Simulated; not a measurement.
# Pressure series in CdI2

The reference is CdI2 in the CdI2 type structure (space group P-3m1, No. 164; layered, stacked along the Cartesian z axis).

```
CdI2
1.0
    4.24651     0.00000     0.00000
   -2.12326     3.67759     0.00000
    0.00000     0.00000     6.89622
Cd I
1 2
Cartesian
  0.00000   0.00000   0.00000
  0.00000   2.45172   1.71979
  2.12326   1.22586   5.17643
```

Cell and atoms are relaxed at each pressure.

Calculations: Kohn–Sham DFT with the r2SCAN+rVV10 functional, run with PAW and 500 eV plane waves, no spin-orbit coupling.

| case | smallest direct gap | width of the top valence band | lattice parameter a | band gap |
|---|---|---|---|---|
| base | 3.11 eV | 1.12 eV | 424.7 pm | 2.76 eV |
| pressure 0.3 GPa | 3.12 eV | 1.19 eV | 423.2 pm | 2.75 eV |
| pressure 0.7 GPa | 3.12 eV | 1.27 eV | 421.4 pm | 2.73 eV |
| pressure 1.5 GPa | 3.14 eV | 1.41 eV | 418.4 pm | 2.70 eV |
| pressure 3 GPa | 3.16 eV | 1.64 eV | 413.3 pm | 2.64 eV |
| pressure 5 GPa | 3.19 eV | 1.90 eV | 407.3 pm | 2.54 eV |
| pressure 7.5 GPa | 3.21 eV | 2.14 eV | 401.0 pm | 2.36 eV |
| pressure 10 GPa | 3.23 eV | 2.34 eV | 395.5 pm | 2.21 eV |

Spin-orbit coupling, missing from the scalar runs, can matter with I. Load acts through the strain it causes; cell and atoms are relaxed under it. Whether these cells are dynamically stable was not tested. Competing high-pressure phases were not computed.
